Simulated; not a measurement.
Consider the energy of one form of WC over another. The value is E(A) − E(B), in meV per atom.

A: WC (P-6m2), 2 atoms in the cell; spin state with PBE: run without spin, k-point mesh 12×18×18 on the run's own vectors.
```
CELL_PARAMETERS angstrom
      0.00000     0.00000     2.84712
      2.92200     0.00000     0.00000
     -1.46100     2.53053     0.00000
ATOMIC_POSITIONS crystal
  W  0.00000 0.00000 0.00000
  C  0.50000 0.66667 0.33333
```

B: WC (rock salt, Fm-3m), 2 atoms in the cell; this is a cell from a database of computed structures that this text hasn't matched to a measured one; spin state with PBE: run without spin, k-point mesh 14×14×14 on the run's own vectors.
```yaml
crystal:
  lattice:
    - [0.00000, 2.19018, 2.19018]
    - [2.19018, 0.00000, 2.19018]
    - [2.19018, 2.19018, 0.00000]
  atoms:
    - { symbol: W, position: [0.00000, 0.00000, 0.00000] }
    - { symbol: C, position: [0.50000, 0.50000, 0.50000] }
```

All numbers come from an electronic-structure code, plane waves with PAW, its PAW set soft_1, cutoff 420 eV. The structures are at rest with PBE. Neutral cells; Fermi-Dirac smearing of at most 0.05 eV in the solids, energies taken to zero width. A dispersion term (D3(BJ), or D4 for r2SCAN) was computed beside these levels and is taken off wherever the name lacks it. Static lattices, no vibrational contributions. The runs are scalar-relativistic, without spin-orbit coupling. No phonons were computed, so the higher form may be unstable once its symmetry is let go.

Task: Predict the value from PBE.

Result: -451 meV/atom for A less B, so WC (P-6m2) (A) lies lower.
